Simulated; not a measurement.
Cell of (AlP)9/(AlAs)1 wurtzite (11-20) superlattice on AlAs (AlP and AlAs held in this type, which need not be the stable form), relaxed at this level with a, b, angles of the cell held:

```
CELL_PARAMETERS angstrom
      6.99971     0.00000     0.00000
      0.00000     6.64291     0.00000
      0.00000     0.00000    19.14567
ATOMIC_POSITIONS crystal
  Al 0.99733 0.00406 0.00117
  P  0.99381 0.37307 0.99981
  Al 0.66934 0.50406 0.00117
  P  0.67286 0.87307 0.99981
  Al 0.49953 0.00326 0.09876
  P  0.49422 0.37434 0.09939
  Al 0.16714 0.50326 0.09876
  P  0.17244 0.87434 0.09939
  Al 0.00031 0.00287 0.19863
  P  0.99434 0.37454 0.19818
  Al 0.66635 0.50287 0.19863
  P  0.67233 0.87454 0.19818
  Al 0.50050 0.00278 0.29777
  P  0.49414 0.37440 0.29795
  Al 0.16616 0.50278 0.29777
  P  0.17252 0.87440 0.29795
  Al 0.00044 0.00284 0.39729
  P  0.99415 0.37444 0.39729
  Al 0.66622 0.50284 0.39729
  P  0.67252 0.87444 0.39729
  Al 0.50050 0.00278 0.49681
  P  0.49414 0.37440 0.49663
  Al 0.16616 0.50278 0.49681
  P  0.17252 0.87440 0.49663
  Al 0.00031 0.00287 0.59595
  P  0.99434 0.37454 0.59640
  Al 0.66635 0.50287 0.59595
  P  0.67233 0.87454 0.59640
  Al 0.49953 0.00326 0.69582
  P  0.49422 0.37434 0.69519
  Al 0.16714 0.50326 0.69582
  P  0.17244 0.87434 0.69519
  Al 0.99733 0.00406 0.79341
  P  0.99381 0.37307 0.79477
  Al 0.66934 0.50406 0.79341
  P  0.67286 0.87307 0.79477
  Al 0.51012 0.99212 0.89729
  As 0.49732 0.37197 0.89729
  Al 0.15654 0.49212 0.89729
  As 0.16934 0.87197 0.89729
```

All values below come from PBE (plane waves to 420 eV, PAW). Spin–orbit coupling is left out. Its k-point mesh 4×4×2, Fermi–Dirac width 0.01 eV.

Give the plane-averaged electrostatic potential energy of an electron along the normal (the smooth PAW potential, whose shape near the atoms depends on the PAW set, so that the contrast between the As and P planes is not that of the true potential), about its mean over the cell.

(z (Å), V (eV)): (0.000, -2.59); (0.150, -2.35); (0.449, -0.59); (0.598, 0.70); (0.897, 2.51); (1.047, 2.40); (1.346, 0.29); (1.496, -0.99); (1.645, -1.98); (1.944, -2.63); (2.094, -2.26); (2.393, -0.22); (2.543, 1.14); (2.842, 2.67); (2.992, 2.30); (3.141, 1.25); (3.440, -1.34); (3.590, -2.20); (3.889, -2.54); (4.039, -2.02); (4.338, 0.22); (4.487, 1.53); (4.637, 2.45); (4.936, 2.08); (5.086, 0.91); (5.385, -1.59); (5.534, -2.34); (5.833, -2.47); (5.983, -1.83); (6.133, -0.77); (6.432, 1.82); (6.581, 2.58); (6.880, 1.81); (7.030, 0.54); (7.329, -1.84); (7.479, -2.47); (7.628, -2.63); (7.928, -1.57); (8.077, -0.41); (8.376, 2.10); (8.526, 2.66); (8.825, 1.49); (8.975, 0.16); (9.124, -1.12); (9.423, -2.57); (9.573, -2.60); (9.872, -1.28); (10.022, -0.05); (10.171, 1.29); (10.470, 2.68); (10.620, 2.24); (10.919, -0.17); (11.069, -1.38); (11.368, -2.61); (11.517, -2.53); (11.667, -1.99); (11.966, 0.30); (12.116, 1.61); (12.415, 2.63); (12.564, 1.97); (12.863, -0.61); (13.013, -1.72); (13.163, -2.42); (13.462, -2.42); (13.611, -1.73); (13.911, 0.68); (14.060, 1.87); (14.359, 2.40); (14.509, 1.57); (14.658, 0.32); (14.958, -1.91); (15.107, -2.47); (15.406, -2.19); (15.556, -1.35); (15.855, 1.32); (16.005, 2.48); (16.154, 2.96); (16.453, 1.77); (16.603, 1.02); (16.902, 0.76); (17.052, 0.92); (17.351, 0.88); (17.500, 0.73); (17.650, 0.76); (17.949, 2.04); (18.099, 2.80); (18.398, 2.19); (18.547, 0.91); (18.847, -1.64); (18.996, -2.35)
